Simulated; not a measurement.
Fluorite HfO₂ (high-temperature phase) was calculated with B3LYP (VWN-RPA form) (PAW).

Run with plane-wave cutoff 520 eV, 8×8×8 k mesh, finite displacements, scalar-relativistic PAW data made under PBE.

Computed at the level's own relaxed cell.

Harmonic phonon frequencies (cm⁻¹; i marks an imaginary mode; at Γ without the LO shift):

```json
[
 {"q point": "Γ", "frequencies": "0 0 0 228 228 228 582 582 582"},
 {"q point": "X", "frequencies": "227i 98 98 258 288 288 567 567 702"},
 {"q point": "L", "frequencies": "88 88 190 402 402 511 511 511 595"}
]
```

Imaginary modes appear, so the structure is dynamically unstable at this level.

Note: symmetry holds this phase in the static calculation, where it need not be a minimum; the run finds an imaginary mode (227i cm⁻¹), so the cell is a saddle point at this level.
